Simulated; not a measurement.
The reference is Ti in the hcp (Mg type) structure (space group P6_3/mmc, No. 194; a = 2.940 Å, c = 4.654 Å; relaxed with 0.1 eV smearing). Axes: x lies along a and z along c of the hexagonal cell.

Method: PBE, PAW, cutoff 420 eV, without spin-orbit coupling.

It is then changed as follows: the cell is stretched by 4.31 % along x with no lateral relaxation; the atoms relax in the strained cell.

Stress of the strained cell less that of the base (GPa, compression positive):
```
   -5.9     0.0     0.0
    0.0    -3.8     0.0
    0.0     0.0    -3.3
```

Task: Which secant stiffness values (nonlinear terms included at this strain) does this give?

Result: −Δσ_ii/ε with ε = 0.0431: C11 ≈ 137 GPa, C12 ≈ 87 GPa and C13 ≈ 76 GPa.

As a check, the harmonic strain energy −½ V₀ Δσ:ε is 14 meV/atom; the computed energy rise is 15 meV/atom.

Stability against distortions was not tested. The final runs are not spin-polarised.
